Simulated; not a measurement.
The reference is Y in the hcp (Mg type) structure (space group P6_3/mmc, No. 194; relaxed with 0.1 eV smearing).

```
Y
1.0
    3.65235     0.00000     0.00000
   -1.82617     3.16303     0.00000
    0.00000     0.00000     5.70294
Y
2
Direct
  0.66667   0.33333   0.75000
  0.33333   0.66667   0.25000
```

Cartesian axes are those of the cell as printed.

Level of theory: PBE (PAW; 420 eV plane waves; no spin-orbit coupling).

Strains are applied to the cell and any free atomic positions relax.

One change was made to it. Results:

| quantity | base | after |
|---|---|---|
| energy relative to the base (free energy F) | 0 meV/atom | +3.0 meV/atom |
| shortest interatomic distance | 3.546 Å | 3.498 Å |

Q: Name the change that was made.
(A) tensor shear ε_xz = +0.29 %
(B) tensor shear ε_xz = +0.86 %
(C) tensor shear ε_xz = +1.71 %
(D) tensor shear ε_xz = +1.14 %
(E) tensor shear ε_xz = +0.57 %

A: C, tensor shear ε_xz = +1.71 %. For comparison, the energy relative to the base in the other runs: tensor shear ε_xz = +0.29 % gives +0.1 meV/atom; tensor shear ε_xz = +1.14 % gives +1.3 meV/atom; tensor shear ε_xz = +0.86 % gives +0.8 meV/atom; tensor shear ε_xz = +0.57 % gives +0.3 meV/atom.

No phonon test of stability was made. The final runs are not spin-polarised.
